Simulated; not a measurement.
BaSnO₃ under load (space group P4/mmm), PBEsol with spin-orbit coupling, rigid bands. Condition of this run: biaxial stress xx = yy = 1 GPa (compression positive) (the target of the relaxation). Band gap 0.91 eV, N_c = 1.80e18 cm⁻³ and N_v = 3.02e20 cm⁻³ at 300 K, conductivity masses along y (a = (4.11, 0.00, 0.00) Å; b = (0.00, 4.11, 0.00) Å; c = (0.00, 0.00, 4.13) Å) of 0.174 mₑ (electrons) and 1.83 mₑ (holes). Take k_BT = 0.02585 eV.

Question: What thermal injection velocity √(2k_BT/πm) limits a ballistic channel along the direction named?

Answer: 1.29e7 cm/s for electrons and 3.98e6 cm/s for holes, a ratio of √(m_h/m_e) = 3.24, for dilute carriers.

Question: What built-in voltage has an abrupt junction with N_A = 1e17 and N_D = 1e17 cm⁻³, all dopants ionised?

Answer: V_bi = E_g/e − (k_BT/e) ln(N_c N_v/(N_A N_D)) = 0.91 − 0.02585 × 10.90 = 0.63 V, for the computed gap.

Question: A film of it is 5 nm thick, with its normal along the direction named. Estimate the confinement energies in an infinite well.

Answer: ħ²π²/(2m t²) = 0.376 eV·nm²/(m/mₑ × t²) gives 86.4 meV for electrons and 8.22 meV for holes, so the gap would widen to about 1.00 eV. Finite barriers and nonparabolic bands lower this, and with several valleys or bands the heaviest mass along the normal sets the lowest level, not this average.

Rigid bands with the computed gap; masses take one relaxation time for all states.
